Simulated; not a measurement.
Antifluorite Rb2S was calculated with LDA (PAW).

Settings: plane-wave cutoff 520 eV, 8×8×8 k mesh, Fermi–Dirac smearing 0.01 eV, scalar-relativistic PAW data made under PBE.

Cell (relaxed at this level):

```xyz
3
Lattice="0.0000 3.7615 3.7615 3.7615 0.0000 3.7615 3.7615 3.7615 0.0000" Properties=species:S:1:pos:R:3 pbc="T T T"
Rb     1.8807     1.8807     1.8807
Rb     5.6422     5.6422     5.6422
S      0.0000     0.0000     0.0000
```

Q: Estimate the bulk modulus B0, band gap, smallest direct gap on the k points sampled and pressure derivative B′ of the bulk modulus that the calculation returns.

A: 
- bulk modulus B0: 20.8 GPa
- band gap: 1.90 eV
- smallest direct gap on the k points sampled: 2.43 eV
- pressure derivative B′ of the bulk modulus: 4.5

Spin–orbit coupling is not included.

Computed values are for the static lattice.

It cost very roughly 60 core-seconds of CPU time.

The program is a quantum-chemistry and plane-wave code.
